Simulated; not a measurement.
**Step by step: surface energy of the Y(0001) slab, the mean of its two faces**

Subject: the surface energy of the Y(0001) slab, the mean of its two faces. Reaction: 16 Y (hcp) → cell A.

A: a slab of Y (hcp, P6₃/mmc) cut along (0001), 16 atoms, hexagonal cell of 3.65 Å (11.6 Å²), symmetry P-3m1 within 0.02 Å, 42.7 Å thick under 16 Å of vacuum, in-plane vectors held at the crystal's; planes from bottom to top: Y × 16; all atoms within 0.5 Å of the crystal's sites, in a cell too small to show a reconstruction; spin state with PBE: run without spin.

Method: PAW, neutral cells at 0 K with nuclei at rest, on structures from PBE. The program runs with its PAW set soft_1. Other levels take these structures. The lattices are those relaxed with PBE, so at other levels the solids can be strained. A dispersion term (D3(BJ), or D4 for r2SCAN) was computed beside these levels and is taken off wherever the name lacks it. Space groups of crystals are read within 0.01 Å.

Total energies of the cells in eV, at zero smearing width. They compare only within one column; the weights balance every element.

| cell | atoms | weight | r2SCAN |
|---|---|---|---|
| A: Y(0001) slab | 16 | +1 | -61754.04464 |
| Y (hcp) | 2 | −8 | -7719.45336 |

r2SCAN: (-61754.04464) − 8 × (-7719.45336) = 1.5823 eV; dividing by 2 × 11.554 Å² and converting at 16.022 J/m² per eV/Å² gives 1.10 J/m².
